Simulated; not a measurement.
**Effect of biaxial strain −0.60 %, plane normal [001], relaxed out of plane on BaZrO3**

The reference is BaZrO₃ in the cubic perovskite structure (space group Pm-3m, No. 221; a = 4.227 Å). Axes: x, y, z lie along the cube axes.

Perturbation: biaxial strain −0.60 %, plane normal [001], relaxed out of plane (Cartesian); in-plane vectors clamped, the third vector and the atoms free.

Method: PBE, no SOC. k-mesh 8×8×8 (Γ-centred); smearing 0.05 eV (Fermi–Dirac).

The volume per atom decreases by 0.13 Å³, from 15.11 Å³ to 14.98 Å³ and the space group becomes P4/mmm (No. 123) (base: Pm-3m (No. 221)). The shortest interatomic distance falls by 0.013 Å (2.114 Å → 2.101 Å) and the energy grows by 1.1 meV/atom. The pressure (mean of the normal stresses, compression positive) goes up by 1.35 GPa (0.01 GPa → 1.36 GPa) and the band gap is still 3.18 eV. The gap character comes out as indirect, A → Γ and the smallest direct gap stays 3.40 eV. The out-of-plane strain comes out as +0.33 %.

Final structure (turned so that z lies along the plane normal):

```
CELL_PARAMETERS angstrom
      4.20180     0.00000     0.00000
      0.00000     4.20180     0.00000
      0.00000     0.00000     4.24132
ATOMIC_POSITIONS crystal
  Ba 0.00000 0.00000 0.00000
  Zr 0.50000 0.50000 0.50000
  O  0.50000 0.00000 0.50000
  O  0.00000 0.50000 0.50000
  O  0.50000 0.50000 0.00000
```

Whether these cells are dynamically stable was not tested. Labels are those of the standard path for the cell's own space group.
